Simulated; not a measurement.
## A computed series for As: thickness series

Start from As in the A7 type structure (space group R-3m, No. 166; a = 3.784 Å, c = 10.107 Å (hexagonal axes); layered).

Free-standing slabs (2 atom(s) a layer) normal to the stacking axis with 15 Å of vacuum; in-plane cell relaxed.

Computed with an electronic-structure code, PBE-D3(BJ), PAW, cutoff 420 eV, no spin-orbit coupling, earlier PAW set.

Candidates:
(a) 4 layers
(b) 1 layer
(c) 2 layers
(d) 3 layers

For the base:

The In-plane lattice parameter a is 3.784 Å.

### Question
Order them by in-plane lattice parameter a, lowest first.

### Answer
(b) 1 layer (3.570 Å), (c) 2 layers (3.672 Å), (d) 3 layers (3.706 Å), (a) 4 layers (3.723 Å)

Stability against distortions was not tested.
